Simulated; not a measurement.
The starting structures come from a database of crystals and need not be the phases stable at ambient conditions.

By PBEsol, the system below comes out a metal.

Crystal: Zn (Fm-3m, fcc (Cu type), not sure to be the ambient phase, 1 atom a cell, 15.2 Å³ an atom, -5 GPa at this level); planes in its conventional cell.

Computed with PBEsol (plane waves, PAW).

Ballistic conductance counts the channels of both spins, as a mean over 0.1 eV about the Fermi level; spin-orbit coupling is left out.

| plane | area (Å²) | G/A (10¹⁵ S/m²) |
|---|---|---|
| (001) | 7.7 | 1.4 |
| (110) | 10.9 | ? |
| (111) | 6.7 | ? |

Q: Some entries are withheld; supply them.

A: 
- (110), G/A (10¹⁵ S/m²): 1.3
- (111), G/A (10¹⁵ S/m²): 1.3
